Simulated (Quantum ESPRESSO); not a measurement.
# Equation of state of rock-salt TiC (space group 225): energy against volume (Quantum ESPRESSO, PBEsol)

```
CELL_PARAMETERS angstrom
      0.00000     2.10214     2.10214
      2.10214     0.00000     2.10214
      2.10214     2.10214     0.00000
ATOMIC_POSITIONS crystal
  Ti 0.00000 0.00000 0.00000
  C  0.50000 0.50000 0.50000
```

Method of the run: PBEsol, GBRV 1.5 ultrasoft (PBESOL) pseudopotentials (plane waves; Quantum ESPRESSO). Settings: ecutwfc = 65 Ry; ecutrho = 520 Ry; occupations = smearing; smearing = fd; degauss = 0.0036749 Ry; potentials = {Ti: ti_pbesol_v1.4.uspp.F.UPF, C: c_pbesol_v1.2.uspp.F.UPF}; K_POINTS = automatic 23 23 23 0 0 0; conv_thr = 1e-10 Ry; mixing_beta = 0.3. The cell above is the first row's. The rows scale it uniformly. In all rows fractional positions and the k mesh are held. E is the free energy at the stated smearing, counted from the lowest row.

| V (Å^3/atom) | E (meV/atom) |
|---|---|
| 9.289 | ? |
| 9.491 | 14.60 |
| 9.693 | 3.49 |
| 9.895 | 0.00 |
| 10.097 | 3.38 |
| 10.299 | 12.98 |
| 10.501 | 28.17 |
| 10.703 | 48.43 |
| 10.905 | 73.26 |

Fit E of the 8 rows that show it with the third-order Birch-Murnaghan form, a cubic in V^(-2/3). With u = V^(-2/3) - 0.213, the rows have u = 0.010079, 0.006969, 0.003965, 0.001061, -0.001747, -0.004465, -0.007097, -0.009647. Least squares gives E = 6.278 - 3145.36·u + 393835·u² + 15550·u³. Residuals (row less fit): 0.000, -0.001, 0.001, -0.004, 0.005, -0.002, -0.002, 0.001; standard error 0.004 (degrees of freedom: 4). Its minimum lies at u = 0.003992, so V0 = (0.216992)^(-3/2) = 9.893. There d²E/du² = 788000 and d³E/du³ = 93300, so B0 = (4/9) × 9.893^(-7/3) × 788000 × 0.160218 = 267 GPa (the last factor turns the table's units into GPa), and B0' = 4 + (2/3) × 0.216992 × (93300)/788000 = 4.0. The program's pressures in the fitted runs (not shown) pass through zero at V = 9.89, 0.04 % from this V0.

Estimate the missing E (V = 9.289); what did the run itself give?

u = 0.013301, so E = 6.278 - 3145.36 × 0.013301 + 393835 × 0.013301² + 15550 × 0.013301³ = 34.154 meV/atom. The calculation gives 34.15 meV/atom, which the fit meets to the printed digits. The row lies outside the fitted rows, so this is an extrapolation. From the scatter of the fitted rows alone, a prediction at this place has a standard error of 0.011 meV/atom, so the miss is 0.4 times that.

Carrying the step between the two nearest rows on in a straight line would have given 25.71, off by 8.44; series whose last step already gives the withheld value aren't shown. The scan was laid around a cell of about the measured size, scaled by a guess for this functional. The runs keep the symmetry of the cell, so they don't test it for distortions. Spin polarisation is off. Cutoffs and mesh are single choices, not tested for convergence of this quantity. Series with a scatter that would blur these digits, or in which a gap closes, are not shown. Nor are scans whose minimum lies at an end fitted in this form.
